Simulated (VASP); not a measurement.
# AgI: transverse stress against strain

AgI (wurtzite, P6_3mc, 33.441 Å³/atom and stress up to 0.14 GPa in the relaxed cell, c along z) under an equal strain ε along x and y, with z held. PBEsol in VASP (plane waves, PAW), 480 eV, 12×12×4 Γ-centred mesh, Gaussian smearing 0.05 eV; ions are relaxed, or left where forces stay under 0.02 eV/Å, within the symmetry of each cell. Stress is positive for a compressed cell.

Here s stands for strain and y for stress zz.

```csv
strain (%),stress zz (GPa)
-3.00,?
-1.50,1.08
-1.00,0.72
0.00,0.14
0.50,-0.16
1.00,-0.42
1.50,-0.65
```

Taking a straight line for y over the 6 complete rows: Means: s 0.083333, y 0.118. About the means, the sum of products is -3.8742 and the sum of squares of s is 6.7083; the slope is their ratio. Least squares gives y = 0.166 - 0.5775·s. Residuals (row less fit): 0.048, -0.024, -0.026, -0.037, -0.009, 0.050; standard error 0.043 (degrees of freedom: 4). The slope gives the elastic constant 2C13 = 58 ± 2 GPa (± standard error of the fit, which holds the terms cut off).

**Question.** What does the fit predict for y at s = -3.00, and how far is the calculated value from it?

**Answer.** y = 0.166 - 0.5775 × (-3.0) = 1.898 GPa. The calculation gives 2.26 GPa, 0.362 GPa above the prediction (12.4 % of the range of y in the table). The row lies outside the fitted rows, so this is an extrapolation. From the scatter of the fitted rows alone, a prediction at this place has a standard error of 0.070 GPa, so the miss is 5.2 times that.

A polynomial of degree 2 through the 11 other runs of the series gives 2.22 there, so most of the miss is curvature that the fit leaves out. Spin-orbit coupling is left out, which can shift these values for the heavy elements here. Rows are the converged runs of the series near zero and its far end, less any whose ions stayed unrelaxed beside relaxed ones; series whose fitted rows scatter by over a few per cent of the range, as at a crossing or softening among them, aren't shown in this form. Most that stay on the fit to the last digits aren't either.
